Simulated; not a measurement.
We consider antifluorite Li2Te, described by PBE+SOC (PAW).

Run with plane-wave cutoff 520 eV, 10×10×10 k mesh, Fermi–Dirac smearing 0.01 eV, PAW data made under PBE.

A third-order Birch–Murnaghan fit to the energies gives V0 = 23.055 Å³/atom, B0 = 25.9 GPa, B′ = 3.9.

```csv
V (Å³/atom),P (GPa)
21.671,?
22.132,1.146
22.593,?
23.054,0.001
23.515,-0.493
23.976,-0.940
24.438,?
```

**Question.** Estimate the withheld pressures from this fit; the answers are the runs' own values.

**Answer.** 
- 21.671, P (GPa): 1.809
- 22.593, P (GPa): 0.545
- 24.438, P (GPa): -1.346

The formula P = (3/2) B0 (x^(7/3) − x^(5/3)) [1 + (3/4)(B′ − 4)(x^(2/3) − 1)] with x = V0/V meets the computed pressures within 0.01 GPa when these rounded values are put in.

Measured, for comparison: equilibrium volume per atom 23.06 Å³/atom (temperature not stated, not corrected to a static lattice; as tabulated in Syrotyuk et al. (2015), arXiv:1510.06546). Computed (rounded) less measured: equilibrium volume per atom 0.0 %.

Computed values are for the static lattice.

Cost on a shared machine: around 2.5 core-minutes (rough).

The program is a first-principles code.
